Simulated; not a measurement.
Start of a relaxation of Ba(Zr,Sn)S3 alloy cell Ba4Sn3ZrS12 (GdFeO3-type perovskite start), prepared with a machine-learned potential:

```
CELL_PARAMETERS angstrom
      0.00205    -0.00313     7.07859
      7.32415     0.03121     0.00208
      0.04365    10.08708    -0.00445
ATOMIC_POSITIONS crystal
  Ba 0.02556 0.06773 0.24950
  Ba 0.97444 0.93227 0.75050
  Ba 0.51839 0.43086 0.75080
  Ba 0.48161 0.56914 0.24920
  Sn 0.50000 0.00000 0.00000
  Sn 0.00000 0.50000 0.00000
  Zr 0.00000 0.50000 0.50000
  Sn 0.50000 0.00000 0.50000
  S  0.59199 0.98751 0.25089
  S  0.40801 0.01249 0.74911
  S  0.08139 0.51075 0.74750
  S  0.91861 0.48925 0.25250
  S  0.80336 0.20108 0.95836
  S  0.19664 0.79892 0.04164
  S  0.30589 0.29897 0.04204
  S  0.69411 0.70103 0.95796
  S  0.70517 0.70196 0.54064
  S  0.29483 0.29804 0.45936
  S  0.20050 0.79073 0.45933
  S  0.79950 0.20927 0.54067
```

The numbers are results of PBE (plane waves to 420 eV, PAW), not measurements. No spin–orbit coupling. Its k-point mesh 3×3×2, Fermi–Dirac width 0.01 eV.

Held fixed: nothing of the cell; free forces relaxed under 0.03 eV/Å.

**Question.** What does it relax into, and how much energy is released?

**Answer.** The energy falls by 0.086 eV, and the end has space group P-1.

```
CELL_PARAMETERS angstrom
     -0.01795     0.00328     7.04942
      7.21439     0.05491    -0.01854
      0.07556    10.10560     0.00457
ATOMIC_POSITIONS crystal
  Ba 0.02319 0.07124 0.25256
  Ba 0.97681 0.92876 0.74744
  Ba 0.51209 0.42957 0.74662
  Ba 0.48791 0.57043 0.25338
  Sn 0.50000 0.00000 0.00000
  Sn 0.00000 0.50000 0.00000
  Zr 0.00000 0.50000 0.50000
  Sn 0.50000 0.00000 0.50000
  S  0.58490 0.00699 0.25044
  S  0.41510 0.99301 0.74956
  S  0.07112 0.49748 0.74756
  S  0.92888 0.50252 0.25244
  S  0.79977 0.19841 0.95619
  S  0.20023 0.80159 0.04381
  S  0.29989 0.30401 0.04310
  S  0.70011 0.69599 0.95690
  S  0.70534 0.70010 0.53524
  S  0.29466 0.29990 0.46476
  S  0.20257 0.79661 0.46177
  S  0.79743 0.20339 0.53823
```
